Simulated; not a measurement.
## Ge (P4₃2₁2, No. 96, 12 atoms in the cell; start COD 9011057; another form than the element's usual one): band gap by level of theory

No measured value is used here.

```tsv
level (code)	value (eV)
PBEsol	0.43 (indirect)
r²SCAN	0.79 (indirect)
HSE06	1.01 (indirect)
PBE0	1.47
r²SCAN0	1.67
```

Computed values are for a static lattice. Spin–orbit coupling is included only where a level's name says +SOC; with heavier elements it mostly lowers gaps and can invert bands.  Values are at a fixed cell, not relaxed at this level and not confirmed as the measured one. Cutoffs and k meshes differ between the levels. The program's density-functional and Hartree–Fock values are scalar-relativistic unless marked +SOC, with PAW data made under PBE.

The program is a quantum-chemistry and plane-wave code.
